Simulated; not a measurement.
## KNbO3: uniaxial strain ε_xx = −3.62 %

The parent structure is KNbO3 in the cubic perovskite structure (space group Pm-3m, No. 221; a = 3.986 Å). Axes: x, y, z lie along the cube axes.

Perturbation: uniaxial strain ε_xx = −3.62 %, all other strain components held at zero, atoms relaxed at fixed cell.

All numbers come from Kohn–Sham DFT with the PBEsol functional, run with PAW and 420 eV plane waves, without spin-orbit coupling. Settings: 8×8×8 k-points, 0.05 eV Fermi–Dirac smearing.

- Space group: P4/mmm (No. 123) (base Pm-3m (No. 221))
- Shortest interatomic distance: 1.921 Å (base 1.993 Å)
- Energy relative to the base (free energy F): +25 meV/atom
- Pressure (mean of the normal stresses, compression positive): 81.5 kbar (base 0.0 kbar)
- Band gap: 1.55 eV (base 1.53 eV)
- Gap character: indirect, A → Γ
- Smallest direct gap: 2.18 eV (base 2.18 eV)
- Stress (xx, yy, zz, yz, xz, xy; compression positive): (18.38, 3.04, 3.04, 0.00, 0.00, 0.00) GPa

Cost of the whole job for the changed cell (relaxation, final SCF and bands): around 17 core-seconds (rough).

Whether these cells are dynamically stable was not tested. Many cubic perovskites are stable only at high temperature; tilts and polar distortions were not tested. This is not the structure that KNbO3 has at room temperature and ambient pressure. k-point labels follow each cell's own Brillouin zone.
